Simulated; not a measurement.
Input:

```yaml
crystal:
  lattice:
    - [0.00000, 0.00000, -4.47109]
    - [-2.28451, 3.23079, -2.23554]
    - [2.28451, 3.23079, -2.23554]
  atoms:
    - { symbol: Cl, position: [0.00000, 0.00000, 0.00000] }
    - { symbol: K, position: [0.50000, 0.50000, 0.50000] }
```

No spin polarisation.

Method: DFT with PBE, PAW potentials and a 420 eV plane-wave cutoff, no SOC. k-mesh 9×9×9 (Γ-centred); smearing 0.05 eV (Fermi–Dirac).

### Question
What mean in-plane stress (compression positive) does the calculation give?

### Answer
-0.4 GPa.

### Question
Estimate the electron mass.

### Answer
0.46 mₑ (at Γ).

A biaxial case was relaxed in a doubled cell and then solved in the primitive one. The levels and masses belong to the bands next to the band gap. The cells carry an imposed strain or load. Masses are band curvatures over ±0.01 Å⁻¹ around the edge. Stability against distortions was not tested. The cell was made from KCl in the rock salt structure (space group Fm-3m, No. 225) by this change: biaxial strain +1.26 %, plane normal [110], relaxed out of plane.
